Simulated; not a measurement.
Worked energetics: C(100)-2x1:H

System: C(100)-2x1:H, 6 layers in a 10.1 x 7.5 Å surface cell, sampled on 1x2x1. The numbers are results of PBE-D3(BJ) (plane waves to 420 eV, PAW), not measurements. The slab states were run without spin polarisation. Saddle heights at 0 K without zero-point terms (NEB or saddle search) between ends relaxed from single starting guesses; cell and mesh not converged. The program's default check of the saddle order raised no doubt, which doesn't prove first order.

Step: the surface fragment of AlH3 exchanges a second ligand with a neighbouring C-H group, starting from the surface left by an earlier step (AlH3 exchanges a ligand with a surface C-H group and H2 forms), after H2 has left.

Total energies of the cell in eV (only differences have meaning):

```csv
state,energy (eV)
start,-18998.649
top of the barrier,-18996.234
end,-18996.637
```

Work out the barrier, the reaction energy, the back barrier, the rate at 673 K and the temperature at which it reaches one per second, for an assumed prefactor of 1e13 per second.

Barrier = -18996.234 - (-18998.649) = 2.42 eV. Reaction energy = -18996.637 - (-18998.649) = +2.01 eV. Back barrier = -18996.234 - (-18996.637) = 0.40 eV.
With an assumed prefactor of 1e13 per second, the rate at 673 K (kT = 0.0580 eV) is 1e13 x exp(-2.42 / 0.0580) = about 10^-5.1 per second, and it reaches one per second at T = 2.42 / (8.617e-5 x ln 1e13) = about 940 K. A hydrogen atom moves in this step, so zero-point energy and tunnelling, left out here, usually make it faster, above all at low temperature.

Here AlH3 is the monomer.
